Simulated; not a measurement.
Base system: SiS2 (space group Ibam, No. 72; a = 6.3657 Å, b = 11.1269 Å, c = 5.5927 Å; made of chains).

(Cell as relaxed with PBE.)

Levels (PAW): PBE (420 eV, spin-orbit coupling left out); r2SCAN (500 eV, spin-orbit coupling left out).

Each level relaxes its own structure.

| quantity | PBE | r2SCAN |
|---|---|---|
| volume per atom | 33.01 Å³ | 26.53 Å³ |
| space group | Ibam (No. 72) | Ibam (No. 72) |
| band gap | 3.10 eV | 3.31 eV |
| gap character | indirect, Σ₀–Γ (0.12 of the way along) → G₀–X (25 % along) | indirect, Σ₀–Γ (22 % along) → k = (3/8, 3/8, -3/8) in the run's primitive reciprocal basis |
| electron mass | 1.3 mₑ along a, 1.5 mₑ along b, 0.80 mₑ along c | 0.82 mₑ along a, 1.2 mₑ along b, 0.76 mₑ along c |

PBE's volume per atom lies 6.48 Å³ above r2SCAN's (24.4 %); PBE's band gap lies 0.21 eV below r2SCAN's; both gaps are indirect, with the band edges on the same lines (r2SCAN's conduction-band bottom is a mesh point equivalent to a point on G₀–X); the two agree on the space group. The two levels end in clearly different cell shapes (a soft spacing or a collapse), which may drive these differences. Neither level is exact; r2SCAN is the comparison here, not a measurement.

Effective masses come from finite differences of ±0.01 Å⁻¹. Whether these cells are dynamically stable was not tested. No dispersion term is included, though the crystal is made of layers, chains or molecules, so its spacings can come out too wide.
